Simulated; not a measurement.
A computed series for CuAu: response to strain

The reference is CuAu (space group P4/mmm, No. 123; a = 2.813 Å, c = 3.593 Å; relaxed with 0.1 eV smearing). Axes: x, y, z lie along a, b, c of the conventional cell.

Strains are applied to the cell and any free atomic positions relax.

Method: PBEsol (plane waves to 420 eV, PAW, no spin-orbit coupling).

Candidates:
(a) tensor shear ε_xz = +2.00 %
(b) tensor shear ε_xz = +1.14 %
(c) tensor shear ε_xz = +0.57 %

Notes on the quantities. energy relative to the base: free energy F.

Problem. Order them by energy relative to the base, lowest first.

Solution. (c) tensor shear ε_xz = +0.57 % (+0.4 meV/atom), (b) tensor shear ε_xz = +1.14 % (+1.6 meV/atom), (a) tensor shear ε_xz = +2.00 % (+5.1 meV/atom)

Whether these cells are dynamically stable was not tested. All final runs are without spin polarisation.

The program is a code for electronic structure.
